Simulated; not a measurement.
Structure of amorphous In12Sn4Zn10O36 (periodic cell): The frame is taken from the quench, at a set temperature of 300 K (mean kinetic temperature of the stretch 320 K), run with the CHGNet potential and a short-range wall. O atoms were pushed apart under 1.9 Å during the dynamics, to hinder bonds among them. The volume is set by the preparation, not predicted. It is a model cell: composition and starting density were chosen by hand, and all elements were melted together. The stretch lasted under a few ps.

```yaml
crystal:
  lattice:
    - [9.26348, 0.00000, 0.00000]
    - [0.00000, 9.26348, 0.00000]
    - [0.00000, 0.00000, 9.26348]
  atoms:
    - { symbol: In, position: [0.23830, 0.36955, 0.56839] }
    - { symbol: In, position: [0.09596, 0.48303, 0.26132] }
    - { symbol: In, position: [0.89907, 0.32765, 0.71371] }
    - { symbol: In, position: [0.82127, 0.98680, 0.82778] }
    - { symbol: In, position: [0.45714, 0.12049, 0.52992] }
    - { symbol: In, position: [0.78905, 0.41660, 0.04330] }
    - { symbol: In, position: [0.48266, 0.11850, 0.92893] }
    - { symbol: In, position: [0.70593, 0.04732, 0.19419] }
    - { symbol: In, position: [0.49000, 0.38622, 0.22633] }
    - { symbol: In, position: [0.20273, 0.42731, 0.91805] }
    - { symbol: In, position: [0.78024, 0.94947, 0.49254] }
    - { symbol: In, position: [0.06690, 0.12412, 0.42602] }
    - { symbol: Sn, position: [0.03624, 0.16538, 0.04810] }
    - { symbol: Sn, position: [0.33101, 0.98356, 0.19108] }
    - { symbol: Sn, position: [0.69276, 0.64346, 0.65467] }
    - { symbol: Sn, position: [0.05643, 0.70454, 0.60023] }
    - { symbol: Zn, position: [0.33050, 0.66850, 0.09316] }
    - { symbol: Zn, position: [0.34843, 0.74755, 0.42424] }
    - { symbol: Zn, position: [0.54405, 0.38187, 0.78753] }
    - { symbol: Zn, position: [0.99803, 0.71106, 0.96269] }
    - { symbol: Zn, position: [0.63089, 0.72582, 0.98621] }
    - { symbol: Zn, position: [0.96705, 0.80338, 0.25967] }
    - { symbol: Zn, position: [0.76273, 0.33630, 0.43427] }
    - { symbol: Zn, position: [0.17275, 0.93843, 0.84583] }
    - { symbol: Zn, position: [0.64470, 0.65438, 0.33073] }
    - { symbol: Zn, position: [0.35289, 0.69300, 0.75501] }
    - { symbol: O, position: [0.99288, 0.95768, 0.99184] }
    - { symbol: O, position: [0.07103, 0.48009, 0.70757] }
    - { symbol: O, position: [0.75841, 0.84843, 0.28244] }
    - { symbol: O, position: [0.54469, 0.18459, 0.72898] }
    - { symbol: O, position: [0.52813, 0.62162, 0.81948] }
    - { symbol: O, position: [0.40878, 0.95409, 0.38930] }
    - { symbol: O, position: [0.71817, 0.44912, 0.26065] }
    - { symbol: O, position: [0.64450, 0.94908, 0.98059] }
    - { symbol: O, position: [0.01128, 0.37809, 0.05876] }
    - { symbol: O, position: [0.22874, 0.79636, 0.23930] }
    - { symbol: O, position: [0.86169, 0.21546, 0.90291] }
    - { symbol: O, position: [0.20443, 0.66075, 0.92878] }
    - { symbol: O, position: [0.22174, 0.20575, 0.92849] }
    - { symbol: O, position: [0.00274, 0.34811, 0.43847] }
    - { symbol: O, position: [0.33617, 0.94061, 0.97291] }
    - { symbol: O, position: [0.95689, 0.82298, 0.76236] }
    - { symbol: O, position: [0.20715, 0.58337, 0.45349] }
    - { symbol: O, position: [0.34352, 0.45831, 0.73714] }
    - { symbol: O, position: [0.91040, 0.12412, 0.23568] }
    - { symbol: O, position: [0.18585, 0.13603, 0.22878] }
    - { symbol: O, position: [0.52980, 0.65192, 0.50408] }
    - { symbol: O, position: [0.29101, 0.45604, 0.14310] }
    - { symbol: O, position: [0.86455, 0.63805, 0.51513] }
    - { symbol: O, position: [0.70641, 0.41268, 0.63588] }
    - { symbol: O, position: [0.00285, 0.89307, 0.44274] }
    - { symbol: O, position: [0.23819, 0.14561, 0.58713] }
    - { symbol: O, position: [0.49653, 0.12702, 0.16319] }
    - { symbol: O, position: [0.66816, 0.13539, 0.41813] }
    - { symbol: O, position: [0.23697, 0.82109, 0.65519] }
    - { symbol: O, position: [0.96871, 0.63429, 0.16186] }
    - { symbol: O, position: [0.42476, 0.33043, 0.42754] }
    - { symbol: O, position: [0.80275, 0.59553, 0.90228] }
    - { symbol: O, position: [0.58463, 0.32849, 0.00016] }
    - { symbol: O, position: [0.53351, 0.64252, 0.14683] }
    - { symbol: O, position: [0.89628, 0.10745, 0.62150] }
    - { symbol: O, position: [0.67058, 0.86806, 0.67988] }
```

These are PBE, scalar-relativistic without spin-orbit coupling (plane waves to 420 eV, PAW) values and carry that method's errors. Sampling: the zone centre alone; Fermi-Dirac width 0.02 eV; no spin polarisation.

Task: What static pressure (without the ions' kinetic part) does the frame have on this sampling and cutoff?

Result: 34.3 kbar

Task: Give the DFT forces beside those of the CHGNet potential, and the mean absolute difference of the components.

Result: 
```json
[
 {"atom": "In1", "Fx": "-0.01", "Fy": "1.31", "Fz": "-0.95", "Fx CHGNet": "-0.14", "Fy CHGNet": "1.09", "Fz CHGNet": "-0.96"},
 {"atom": "In2", "Fx": "0.02", "Fy": "-0.28", "Fz": "1.14", "Fx CHGNet": "0.11", "Fy CHGNet": "-0.21", "Fz CHGNet": "1.06"},
 {"atom": "In3", "Fx": "0.75", "Fy": "-0.16", "Fz": "-1.11", "Fx CHGNet": "0.64", "Fy CHGNet": "-0.09", "Fz CHGNet": "-0.86"},
 {"atom": "In4", "Fx": "-0.79", "Fy": "0.59", "Fz": "-0.47", "Fx CHGNet": "-0.83", "Fy CHGNet": "0.52", "Fz CHGNet": "-0.52"},
 {"atom": "In5", "Fx": "0.56", "Fy": "0.49", "Fz": "-0.67", "Fx CHGNet": "0.58", "Fy CHGNet": "0.30", "Fz CHGNet": "-0.40"},
 {"atom": "In6", "Fx": "-0.40", "Fy": "0.84", "Fz": "-0.02", "Fx CHGNet": "-0.40", "Fy CHGNet": "0.63", "Fz CHGNet": "-0.17"},
 {"atom": "In7", "Fx": "-0.46", "Fy": "-0.42", "Fz": "0.20", "Fx CHGNet": "-0.43", "Fy CHGNet": "-0.25", "Fz CHGNet": "0.04"},
 {"atom": "In8", "Fx": "-0.52", "Fy": "0.00", "Fz": "-0.33", "Fx CHGNet": "-0.41", "Fy CHGNet": "0.15", "Fz CHGNet": "-0.34"},
 {"atom": "In9", "Fx": "0.02", "Fy": "-0.42", "Fz": "-1.09", "Fx CHGNet": "0.18", "Fy CHGNet": "-0.32", "Fz CHGNet": "-1.03"},
 {"atom": "In10", "Fx": "0.45", "Fy": "0.92", "Fz": "-0.71", "Fx CHGNet": "0.44", "Fy CHGNet": "0.74", "Fz CHGNet": "-0.58"},
 {"atom": "In11", "Fx": "0.04", "Fy": "-0.13", "Fz": "0.81", "Fx CHGNet": "-0.06", "Fy CHGNet": "0.00", "Fz CHGNet": "0.73"},
 {"atom": "In12", "Fx": "-0.30", "Fy": "-0.98", "Fz": "0.56", "Fx CHGNet": "-0.45", "Fy CHGNet": "-0.79", "Fz CHGNet": "0.33"},
 {"atom": "Sn13", "Fx": "0.63", "Fy": "-1.53", "Fz": "1.72", "Fx CHGNet": "0.39", "Fy CHGNet": "-1.21", "Fz CHGNet": "1.48"},
 {"atom": "Sn14", "Fx": "-0.50", "Fy": "-0.10", "Fz": "0.57", "Fx CHGNet": "-0.16", "Fy CHGNet": "-0.16", "Fz CHGNet": "0.34"},
 {"atom": "Sn15", "Fx": "-0.91", "Fy": "0.13", "Fz": "1.31", "Fx CHGNet": "-0.58", "Fy CHGNet": "0.19", "Fz CHGNet": "1.32"},
 {"atom": "Sn16", "Fx": "-0.39", "Fy": "-0.09", "Fz": "-0.62", "Fx CHGNet": "-0.49", "Fy CHGNet": "-0.25", "Fz CHGNet": "-0.78"},
 {"atom": "Zn17", "Fx": "0.15", "Fy": "0.36", "Fz": "0.56", "Fx CHGNet": "0.22", "Fy CHGNet": "0.21", "Fz CHGNet": "0.49"},
 {"atom": "Zn18", "Fx": "0.09", "Fy": "0.28", "Fz": "0.39", "Fx CHGNet": "0.12", "Fy CHGNet": "0.13", "Fz CHGNet": "0.31"},
 {"atom": "Zn19", "Fx": "-0.70", "Fy": "1.59", "Fz": "-0.11", "Fx CHGNet": "-0.52", "Fy CHGNet": "1.19", "Fz CHGNet": "-0.07"},
 {"atom": "Zn20", "Fx": "-0.63", "Fy": "-0.26", "Fz": "-0.51", "Fx CHGNet": "-0.73", "Fy CHGNet": "-0.31", "Fz CHGNet": "-0.52"},
 {"atom": "Zn21", "Fx": "0.24", "Fy": "0.00", "Fz": "-0.69", "Fx CHGNet": "0.27", "Fy CHGNet": "-0.01", "Fz CHGNet": "-0.62"},
 {"atom": "Zn22", "Fx": "0.54", "Fy": "0.75", "Fz": "0.56", "Fx CHGNet": "0.61", "Fy CHGNet": "0.71", "Fz CHGNet": "0.57"},
 {"atom": "Zn23", "Fx": "0.13", "Fy": "-0.47", "Fz": "-0.24", "Fx CHGNet": "0.06", "Fy CHGNet": "-0.36", "Fz CHGNet": "-0.12"},
 {"atom": "Zn24", "Fx": "-0.50", "Fy": "-0.45", "Fz": "-0.63", "Fx CHGNet": "-0.52", "Fy CHGNet": "-0.35", "Fz CHGNet": "-0.72"},
 {"atom": "Zn25", "Fx": "0.50", "Fy": "0.50", "Fz": "-0.86", "Fx CHGNet": "0.35", "Fy CHGNet": "0.33", "Fz CHGNet": "-0.62"},
 {"atom": "Zn26", "Fx": "0.33", "Fy": "-1.06", "Fz": "0.18", "Fx CHGNet": "0.19", "Fy CHGNet": "-0.85", "Fz CHGNet": "0.20"},
 {"atom": "O27", "Fx": "0.75", "Fy": "0.04", "Fz": "0.01", "Fx CHGNet": "0.77", "Fy CHGNet": "-0.20", "Fz CHGNet": "-0.20"},
 {"atom": "O28", "Fx": "-1.12", "Fy": "-0.19", "Fz": "0.66", "Fx CHGNet": "-0.96", "Fy CHGNet": "0.06", "Fz CHGNet": "0.44"},
 {"atom": "O29", "Fx": "-0.99", "Fy": "-0.77", "Fz": "0.47", "Fx CHGNet": "-0.84", "Fy CHGNet": "-0.80", "Fz CHGNet": "0.34"},
 {"atom": "O30", "Fx": "-0.17", "Fy": "-1.32", "Fz": "-0.09", "Fx CHGNet": "-0.07", "Fy CHGNet": "-0.92", "Fz CHGNet": "0.08"},
 {"atom": "O31", "Fx": "1.99", "Fy": "0.77", "Fz": "-0.03", "Fx CHGNet": "1.94", "Fy CHGNet": "0.57", "Fz CHGNet": "0.05"},
 {"atom": "O32", "Fx": "0.49", "Fy": "-0.94", "Fz": "0.71", "Fx CHGNet": "0.40", "Fy CHGNet": "-0.78", "Fz CHGNet": "0.61"},
 {"atom": "O33", "Fx": "-0.37", "Fy": "-0.38", "Fz": "0.56", "Fx CHGNet": "-0.21", "Fy CHGNet": "-0.19", "Fz CHGNet": "0.60"},
 {"atom": "O34", "Fx": "1.24", "Fy": "-0.11", "Fz": "0.07", "Fx CHGNet": "0.95", "Fy CHGNet": "-0.16", "Fz CHGNet": "0.07"},
 {"atom": "O35", "Fx": "0.56", "Fy": "0.92", "Fz": "0.79", "Fx CHGNet": "0.63", "Fy CHGNet": "0.92", "Fz CHGNet": "0.69"},
 {"atom": "O36", "Fx": "0.27", "Fy": "-0.32", "Fz": "-0.57", "Fx CHGNet": "0.00", "Fy CHGNet": "-0.34", "Fz CHGNet": "-0.48"},
 {"atom": "O37", "Fx": "-0.31", "Fy": "-0.59", "Fz": "0.36", "Fx CHGNet": "-0.23", "Fy CHGNet": "-0.59", "Fz CHGNet": "0.37"},
 {"atom": "O38", "Fx": "-0.20", "Fy": "-0.02", "Fz": "-0.27", "Fx CHGNet": "-0.30", "Fy CHGNet": "0.18", "Fz CHGNet": "-0.25"},
 {"atom": "O39", "Fx": "-0.39", "Fy": "-0.76", "Fz": "-0.25", "Fx CHGNet": "-0.11", "Fy CHGNet": "-0.79", "Fz CHGNet": "-0.27"},
 {"atom": "O40", "Fx": "0.24", "Fy": "-0.20", "Fz": "-0.43", "Fx CHGNet": "0.19", "Fy CHGNet": "-0.07", "Fz CHGNet": "-0.23"},
 {"atom": "O41", "Fx": "0.50", "Fy": "-0.04", "Fz": "0.07", "Fx CHGNet": "0.38", "Fy CHGNet": "-0.07", "Fz CHGNet": "0.17"},
 {"atom": "O42", "Fx": "1.50", "Fy": "-1.65", "Fz": "-0.18", "Fx CHGNet": "1.49", "Fy CHGNet": "-1.35", "Fz CHGNet": "-0.10"},
 {"atom": "O43", "Fx": "-1.07", "Fy": "0.33", "Fz": "0.14", "Fx CHGNet": "-1.02", "Fy CHGNet": "0.46", "Fz CHGNet": "0.23"},
 {"atom": "O44", "Fx": "0.77", "Fy": "-0.44", "Fz": "0.92", "Fx CHGNet": "0.60", "Fy CHGNet": "-0.32", "Fz CHGNet": "0.78"},
 {"atom": "O45", "Fx": "-0.42", "Fy": "0.52", "Fz": "-1.00", "Fx CHGNet": "-0.03", "Fy CHGNet": "0.46", "Fz CHGNet": "-0.47"},
 {"atom": "O46", "Fx": "-0.25", "Fy": "0.29", "Fz": "-0.44", "Fx CHGNet": "-0.26", "Fy CHGNet": "0.32", "Fz CHGNet": "-0.35"},
 {"atom": "O47", "Fx": "0.43", "Fy": "0.15", "Fz": "-0.51", "Fx CHGNet": "0.27", "Fy CHGNet": "0.21", "Fz CHGNet": "-0.54"},
 {"atom": "O48", "Fx": "-0.33", "Fy": "0.08", "Fz": "-0.13", "Fx CHGNet": "-0.43", "Fy CHGNet": "0.04", "Fz CHGNet": "-0.21"},
 {"atom": "O49", "Fx": "-0.36", "Fy": "0.33", "Fz": "0.27", "Fx CHGNet": "-0.09", "Fy CHGNet": "0.33", "Fz CHGNet": "0.36"},
 {"atom": "O50", "Fx": "0.08", "Fy": "0.64", "Fz": "-0.07", "Fx CHGNet": "0.14", "Fy CHGNet": "0.55", "Fz CHGNet": "-0.06"},
 {"atom": "O51", "Fx": "0.66", "Fy": "-0.02", "Fz": "0.51", "Fx CHGNet": "0.70", "Fy CHGNet": "-0.11", "Fz CHGNet": "0.48"},
 {"atom": "O52", "Fx": "-1.06", "Fy": "-0.05", "Fz": "-0.19", "Fx CHGNet": "-1.01", "Fy CHGNet": "-0.16", "Fz CHGNet": "-0.05"},
 {"atom": "O53", "Fx": "-0.51", "Fy": "0.28", "Fz": "-0.23", "Fx CHGNet": "-0.60", "Fy CHGNet": "0.46", "Fz CHGNet": "-0.07"},
 {"atom": "O54", "Fx": "0.20", "Fy": "0.19", "Fz": "-0.09", "Fx CHGNet": "0.20", "Fy CHGNet": "0.11", "Fz CHGNet": "-0.18"},
 {"atom": "O55", "Fx": "-0.14", "Fy": "0.19", "Fz": "0.05", "Fx CHGNet": "-0.26", "Fy CHGNet": "0.29", "Fz CHGNet": "0.06"},
 {"atom": "O56", "Fx": "-0.24", "Fy": "-0.18", "Fz": "-0.67", "Fx CHGNet": "-0.26", "Fy CHGNet": "-0.30", "Fz CHGNet": "-0.63"},
 {"atom": "O57", "Fx": "-0.31", "Fy": "-0.19", "Fz": "0.49", "Fx CHGNet": "-0.24", "Fy CHGNet": "-0.24", "Fz CHGNet": "0.37"},
 {"atom": "O58", "Fx": "0.16", "Fy": "0.58", "Fz": "-0.10", "Fx CHGNet": "-0.04", "Fy CHGNet": "0.60", "Fz CHGNet": "-0.49"},
 {"atom": "O59", "Fx": "-0.33", "Fy": "0.53", "Fz": "-0.16", "Fx CHGNet": "-0.42", "Fy CHGNet": "0.37", "Fz CHGNet": "-0.15"},
 {"atom": "O60", "Fx": "-0.54", "Fy": "0.10", "Fz": "0.38", "Fx CHGNet": "-0.47", "Fy CHGNet": "-0.06", "Fz CHGNet": "0.44"},
 {"atom": "O61", "Fx": "0.35", "Fy": "0.77", "Fz": "0.62", "Fx CHGNet": "0.32", "Fy CHGNet": "0.59", "Fz CHGNet": "0.45"},
 {"atom": "O62", "Fx": "0.56", "Fy": "0.07", "Fz": "-0.67", "Fx CHGNet": "0.45", "Fy CHGNet": "-0.09", "Fz CHGNet": "-0.44"}
]
```
(forces in eV/Å)
Mean absolute difference 0.117 eV/Å against an r.m.s. DFT component of 0.61 eV/Å.
